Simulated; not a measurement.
# Monolayer 1T SnS2 under +4 % biaxial strain

The numbers are results of PBE (plane waves to 420 eV, PAW), not measurements.

Set-up: 3 atoms; mesh 12x12x1; 0.025 eV smearing; dipole correction on; all atoms relaxed; start symmetry kept, larger cells not searched; no spin, no spin-orbit, no U.

```yaml
gap_of_the_slab_on_its_k_mesh: 1.56 eV
highest_filled_level_below_the_top_vacuum_level: 6.99 eV
energy_released_by_relaxation: 0.023 eV
cost: roughly 40 core-seconds
```
